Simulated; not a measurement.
We consider cubic perovskite CsHgBr₃ (idealised or unconfirmed structure), described by PBEsol-D3(BJ) (PAW).

Numerical settings: plane-wave cutoff 520 eV, 10×10×10 k mesh, Fermi–Dirac smearing 0.05 eV, scalar-relativistic PAW data made under PBE.

Cell (relaxed at this level):

Space group Pm-3m (No. 221); a = 5.462 Å, b = 5.462 Å, c = 5.462 Å, α = 90.00°, β = 90.00°, γ = 90.00°

| atom | site | symmetry | x | y | z |
|---|---|---|---|---|---|
| Cs | 1a | m-3m | 0.0000 | 0.0000 | 0.0000 |
| Hg | 1b | m-3m | 0.5000 | 0.5000 | 0.5000 |
| Br | 3c | 4/mm.m | 0.0000 | 0.5000 | 0.5000 |

Predict the bulk modulus and pressure derivative B′ of the bulk modulus.


- bulk modulus: 32.5 GPa
- pressure derivative B′ of the bulk modulus: 5.3

The run finds no gap: the bands overlap by about 1.3 eV. Semilocal functionals such as PBEsol underestimate gaps, so the metallic state of this closed-shell halide may be an artefact of the functional.

Note: the relaxation could not lower the start's symmetry, so the cell can be a saddle point above a distorted one.

Spin–orbit coupling is not included; it can shift bands, volumes and moduli.

Computed values are for the static lattice.

The program is a quantum-chemistry and plane-wave code.
